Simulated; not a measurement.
Subject: the formation energy of ZrSe2 (CdI2 type, P-3m1) from the elements. Reaction: Zr (hcp) + 2 Se (P3₁21) → ZrSe2 (CdI2 type). A negative value means that the right-hand side lies lower. The value is per atom of the solid.

ZrSe2 (CdI2 type, P-3m1), 3 atoms in the cell; metallic (partly filled levels) with PBE, k-point mesh 12×12×6 on the run's own vectors.
Space group P-3m1 (No. 164); a = b = 3.735 Å, c = 6.031 Å, α = β = 90.00°, γ = 120.00°

```csv
atom,site,symmetry,x,y,z
Zr,1a,-3m.,0.0000,0.0000,0.0000
Se,2d,3m.,0.3333,0.6667,0.2652
```

Zr (hcp, P6₃/mmc), 2 atoms in the cell, k-point mesh 24×24×12 on the run's own vectors. Conventional cell: a = b = 3.183 Å, c = 5.121 Å, α = β = 90.00°, γ = 120.00°.

Se (P3₁21), 3 atoms in the cell, k-point mesh 12×12×8 on the run's own vectors. Conventional cell: a = b = 4.0658 Å, c = 5.1300 Å, α = β = 90.00°, γ = 120.00°.

Plane-wave PAW calculations with the program, its PAW set soft_1, cutoff 420 eV. The structures are at rest with PBE+D3(BJ); other levels are single points on them. HSE06 runs on coarser k-point meshes, mended by the PBE difference between the two meshes. Some cells are metallic or hold partly filled levels, where a hybrid on a coarse mesh is less sure. Neutral cells; Fermi-Dirac smearing of at most 0.10 eV in the solids, energies taken to zero width. The lattices are those relaxed with PBE+D3(BJ), so at other levels the solids can be strained, which adds to the spread. A dispersion term (D3(BJ), or D4 for r2SCAN) was computed beside these levels and is taken off wherever the name lacks it. Space groups of crystals are read within 0.01 Å. No zero-point or thermal terms. The state moves with the level: ZrSe2 (CdI2 type) is free of partly filled levels with HSE06 but metallic or partly filled with PBE.

**Question.** What value does PBE give?

**Answer.** -1.36 eV/atom, for Zr (hcp) + 2 Se (P3₁21) → ZrSe2 (CdI2 type).

**Question.** What do the other levels give, and how wide is the spread?

**Answer.** 
| Method | value (eV/atom) | less PBE |
|---|---|---|
| HSE06 | -1.59 | -0.23 |

The levels shown span 0.23 eV/atom, from HSE06 (-1.59) to PBE (-1.36).
